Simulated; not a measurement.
# zinc-blende BP: the defect In on the B site

Calculation: PBE, PAW (plane waves to 420 eV). Cell and caveats: 64-site cell; 2×2×2 shifted k-points; start: the B site; no spin–orbit coupling; not converged in cell size.

Neighbours after relaxation, in Å: of the In atom: P 2.32, P 2.32, P 2.32, P 2.32.

Formation energies E_f are those of the neutral cell. Chemical conditions: P-rich (Δμ(B) = -0.86 eV, Δμ(In) = -0.49 eV, bounded by zinc-blende InP; only phases computed here count, gases as isolated molecules at 0 K). Reference phases: B: alpha boron, In: tetragonal indium.

| charge | moment (μB) | largest move off a lattice site (Å) | E_f, P-rich (eV) |
|---|---|---|---|
| 0 | not spin-polarised | 0.35 | 4.24 |
